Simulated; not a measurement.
Start of a relaxation of (AlSb)6/(InAs)6 zinc blende (001) superlattice on AlSb +2.0%:

```xyz
24
Lattice="4.4916 0.0000 0.0000 0.0000 4.4916 0.0000 0.0000 0.0000 36.5931" Properties=species:S:1:pos:R:3 pbc="T T T"
Al     0.0000     0.0000     0.0000
Sb     2.2458     0.0000     1.5332
Al     2.2458     2.2458     3.0664
Sb     0.0000     2.2458     4.5996
Al     0.0000     0.0000     6.1328
Sb     2.2458     0.0000     7.6660
Al     2.2458     2.2458     9.1992
Sb     0.0000     2.2458    10.7324
Al     0.0000     0.0000    12.2656
Sb     2.2458     0.0000    13.7988
Al     2.2458     2.2458    15.3320
Sb     0.0000     2.2458    16.8652
In     0.0000     0.0000    18.3899
As     2.2458     0.0000    19.9061
In     2.2458     2.2458    21.4224
As     0.0000     2.2458    22.9386
In     0.0000     0.0000    24.4548
As     2.2458     0.0000    25.9710
In     2.2458     2.2458    27.4873
As     0.0000     2.2458    29.0035
In     0.0000     0.0000    30.5197
As     2.2458     0.0000    32.0359
In     2.2458     2.2458    33.5522
As     0.0000     2.2458    35.0684
```

Level of theory: PBE (plane waves to 420 eV, PAW). Scalar-relativistic, without spin–orbit coupling. Its k-point mesh 7×7×1, Fermi–Dirac width 0.01 eV.

Held fixed: cell quantities a, b, angles; free forces relaxed under 0.02 eV/Å.

### Question
What does it relax into, and how much energy is released?

### Answer
The energy falls by 0.254 eV, and the end has space group Pmm2, which the start had and the run cannot lower.

```xyz
24
Lattice="4.4916 0.0000 0.0000 0.0000 4.4916 0.0000 0.0000 0.0000 36.2906" Properties=species:S:1:pos:R:3 pbc="T T T"
Al     0.0000     0.0000    -0.1247
Sb     2.2458     0.0000     1.3902
Al     2.2458     2.2458     2.9111
Sb     0.0000     2.2458     4.4373
Al     0.0000     0.0000     5.9628
Sb     2.2458     0.0000     7.4871
Al     2.2458     2.2458     9.0129
Sb     0.0000     2.2458    10.5364
Al     0.0000     0.0000    12.0624
Sb     2.2458     0.0000    13.5861
Al     2.2458     2.2458    15.1157
Sb     0.0000     2.2458    16.6188
In     0.0000     0.0000    18.3580
As     2.2458     0.0000    19.8615
In     2.2458     2.2458    21.3671
As     0.0000     2.2458    22.8664
In     0.0000     0.0000    24.3688
As     2.2458     0.0000    25.8700
In     2.2458     2.2458    27.3713
As     0.0000     2.2458    28.8731
In     0.0000     0.0000    30.3735
As     2.2458     0.0000    31.8756
In     2.2458     2.2458    33.3744
As     0.0000     2.2458    34.8974
```
